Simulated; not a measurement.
Consider BaHfO3 in the cubic perovskite structure (space group Pm-3m, No. 221; a = 4.206 Å). Axes: x, y, z lie along the cube axes.

Method: PBE, no spin-orbit coupling.

For the base:

The band gap is 3.62 eV.

One thing is altered: biaxial strain +1.00 %, plane normal [111], relaxed out of plane (Cartesian); in-plane vectors clamped, the third vector and the atoms free.

Q: Predict the new out-of-plane strain, electron mass, band gap and in-plane stress.

A: The out-of-plane strain amounts to -0.68 %; the electron mass is 0.52 mₑ out of plane, 0.46 mₑ in plane (at Γ); the band gap decreases by 0.137 eV (3.62 eV → 3.49 eV); the mean in-plane stress (compression positive) is -3.0 GPa.

Spin-orbit coupling, missing from the scalar runs, can matter with Hf. Effective masses come from finite differences of ±0.01 Å⁻¹. Stability against distortions was not tested.
